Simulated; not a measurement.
**KBr: tensor shear ε_xy = +2.00 %**

Base system: KBr in the rock salt structure (space group Fm-3m, No. 225; a = 6.705 Å). Axes: x, y, z lie along the cube axes.

Now apply this change: a pure shear with ε_xy = ε_yx = 0.0200; the atoms relax in the strained cell.

The values are results of PBE/PAW, without spin-orbit coupling, not measurements. Γ-centred 9×9×9 mesh, Fermi–Dirac width 0.05 eV.

| quantity | base | changed | shift |
|---|---|---|---|
| volume per atom | 37.69 Å³ | 37.67 Å³ | -0.02 Å³ |
| space group | Fm-3m (No. 225) | Immm (No. 71) | – |
| energy relative to the base (free energy F) | 0 meV/atom | +1.0 meV/atom | +1.0 meV/atom |
| pressure (mean of the normal stresses, compression positive) | 0.00 GPa | 0.00 GPa | 0.00 GPa |
| band gap | 4.31 eV | 4.26 eV | -0.05 eV |
| gap character | direct at Γ | direct at Γ | – |
| electron mass | 0.39 mₑ (at Γ) | 0.39 mₑ (at Γ) | – |
| valence-band top at Γ (three highest levels, from the VBM) | 0.00, 0.00, 0.00 eV | 0.00, -0.05, -0.08 eV | – |
| stress (xx, yy, zz, yz, xz, xy; compression positive) | – | (0.00, 0.00, -0.01, 0.00, 0.00, -0.21) GPa | – |

Final structure:

```
KBr
1.0
    0.06705     3.35273     3.35273
    3.35273     0.06705     3.35273
    3.41979     3.41979     0.00000
K Br
1 1
Direct
  0.00000   0.00000   0.00000
  0.50000   0.50000   0.50000
```

Effective masses come from finite differences of ±0.01 Å⁻¹. No phonon test of stability was made. Labels are those of the standard path for the cell's own space group.
